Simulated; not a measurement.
The starting structures come from a database of crystals and need not be the phases stable at ambient conditions.

# Evanescent states of K2La2Ti3O10 (I4/mmm, not sure to be the ambient phase, 17 atoms a cell, 13.5 Å³ an atom, -4 GPa at this level) along the normal of (101)

Computed with r2SCAN (plane waves, PAW).

The gap is the functional's own, uncorrected, and κ follows it; spin-orbit coupling is left out. Mid-gap values are interpolated between the computed energies.

Energies count from the valence-band top; κ is the least over a 8×2 mesh across the current. From 0.20 eV up, "off Γ" marks a near tie: states at Γ decay practically as slowly there. Only at 0.07 eV is the decay off Γ clearly slower.

| E (eV) | κ (1/Å) | where |
|---|---|---|
| 0.07 | 0.113 | off Γ |
| 0.20 | 0.178 | off Γ |
| 0.33 | 0.201 | off Γ |
| 0.46 | 0.219 | off Γ |
| 0.58 | 0.234 | off Γ |
| 0.71 | 0.247 | off Γ |
| 0.84 | 0.258 | off Γ |
| 0.97 | 0.267 | off Γ |
| 1.10 | 0.275 | off Γ |
| 1.24 | 0.282 | off Γ |
| 1.36 | 0.288 | off Γ |
| 1.50 | 0.287 | Γ |
| 1.62 | 0.273 | Γ |
| 1.75 | 0.257 | Γ |
| 1.89 | 0.238 | Γ |
| 2.02 | 0.214 | Γ |
| 2.15 | 0.184 | Γ |
| 2.27 | 0.145 | Γ |
| 2.40 | 0.082 | off Γ |

Question: How thick must the barrier be to attenuate the transmission by 10^6 when the electrodes' Fermi level lies at 0.07 eV, and what attenuation does that film give at 2.27 eV?

Answer: d = 6 ln 10 / (2 × 0.113) = 61.1 Å. At 2.27 eV it gives 6 × 0.145/0.113 = 7.7 decades.
